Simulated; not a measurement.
Functionals compared on O on the 1x1 (111) surface of ceria (cut with top plane O), one in a 2x2 cell, started at the site 'top Ce', in the program (plane waves, PAW). The structure was relaxed with PBE; the other rows are single points on it, each with its references at the same level. Cutoff 420 eV (500 eV for r2SCAN). The points keep PBE's geometry, so the relaxation of a polaron and the settling of charge on one site are left out. All four functionals used the mesh 3x3x1.

Host crystal: ceria, with a band gap (PBE, scalar-relativistic without spin-orbit coupling).

Slab: 37 atoms, 7.8 Å thick at the start under the adsorbate (thin: gaps and levels are the slab's own); k 3x3x1, smearing 0.01 eV, dipole-corrected; 16 atoms held, the rest relaxed; held to the start's symmetry, so lower structures may exist; spin-polarised, ending with about 2.0 μB a cell; orders that need a larger cell were not tried, no spin-orbit, no U, no dispersion correction. It is one chosen start, not shown to be the lowest state of the adsorbate. These notes are the PBE run's. RPBE: The program's check for a lower electronic state was not made. r2SCAN: The program's check for a lower electronic state was not made. HSE06: The program's check for a lower electronic state was not made. Adsorption energies are against ½ O2(g). A negative adsorption energy means that the adsorbate is more stable on the surface than in its reference.

```csv
functional,adsorption energy (eV),gap of the slab on its k-mesh (eV),highest filled level below the top vacuum level (eV),magnetic moment of the cell (μB)
PBE,2.33,0.63,7.10,2.00
RPBE,2.35,0.65,6.95,2.00
r2SCAN,2.27,0.93,7.13,2.00
HSE06,2.47,1.81,7.45,2.00
```

The program is a first-principles code.
